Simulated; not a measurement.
**Worked sum: energy of configuration A over configuration B**

We look at the energy of configuration A over configuration B. The value is E(A) − E(B).

A: a supercell of 64 sites of Si (diamond, Fd-3m) with C on a Si site (4 Si at 2.02–2.04 Å); Ge on a Si site (4 Si at 2.41–2.46 Å); the closest two of these centres are 3.8 Å apart; spin state with PBE: run without spin.

B: a supercell of 64 sites of Si (diamond, Fd-3m) with Ge on a Si site (4 Si at 2.41 Å); C on a Si site (4 Si at 2.03 Å); the closest two of these centres are 5.5 Å apart; spin state with PBE: run without spin.

The program with PAW potentials; structures come from PBE relaxations, nuclei static, no net charge. The program runs with its default PAW set. Other levels take these structures. The lattices are those relaxed with PBE, so at other levels the solids can be strained, which adds to the spread. Larger cells are relaxed from a start prepared with the learned potential CHGNet till forces fall under 0.03 eV/Å, which some starts already meet. A dispersion term (D3(BJ), or D4 for r2SCAN) was computed beside these levels and is taken off wherever the name lacks it. Cell A has symmetry Cm and got no random move, so less symmetric positions, which may lie lower, weren't tried. Cell B has symmetry P-42m and got no random move, so less symmetric positions, which may lie lower, weren't tried.

Total energies of the cells in eV, at zero smearing width. They compare only within one column; the weights balance every element.

```csv
cell,atoms,weight,PBE,PBEsol
A: Si:C_Si + Ge_Si,64,+1,-43964.36517,-43030.69928
B: Si:C_Si + Ge_Si,64,−1,-43964.33558,-43030.67338
```

PBE: (-43964.36517) − (-43964.33558) = -0.030 eV.

PBEsol: (-43030.69928) − (-43030.67338) = -0.026 eV.
